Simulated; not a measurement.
Band offsets of CdTe less MgTe at a (001) junction, both in the zinc blende type (MgTe held in this type, which need not be the stable form) on the lattice of MgTe strained by -1 %, plain interfaces, from a 6/6 superlattice relaxed at PBE. Every level ran on that geometry; hybrids on coarser meshes.

Values marked by level come from PBE (plane waves to 420 eV, PAW); HSE06 (plane waves to 420 eV, PAW); HSE06 with spin-orbit coupling (plane waves to 420 eV, PAW). Geometries and values that name no level are of the first. Values not marked SOC have no spin–orbit coupling. Its k-point mesh 5×5×1, Fermi–Dirac width 0.01 eV. HSE06 ran on meshes of its own (5×5×3, 4×4×1, 4×4×3); its edges and gaps are taken over the mesh and over extra points off it, mostly where PBE has its edges.

```
level                     valence offset (eV)  conduction offset (eV)  alignment
------------------------  -------------------  ----------------------  ---------
PBE                                     +0.63                   -1.14     type I
HSE06 edges, PBE line-up                  ___                     ___        ___
HSE06                                     ___                     ___          –
HSE06+SOC                                 ___                     ___        ___
```

Problem. What belongs in the gaps?

Solution. 
- HSE06 edges, PBE line-up, valence offset (eV): +0.69
- HSE06 edges, PBE line-up, conduction offset (eV): -1.09
- HSE06 edges, PBE line-up, alignment: type I
- HSE06, valence offset (eV): +0.67
- HSE06, conduction offset (eV): -1.10
- HSE06+SOC, valence offset (eV): +0.70
- HSE06+SOC, conduction offset (eV): -1.09
- HSE06+SOC, alignment: type I

Against the last row, PBE's valence offset differs by -0.07 eV and its conduction offset by -0.05 eV (PBE less that row).
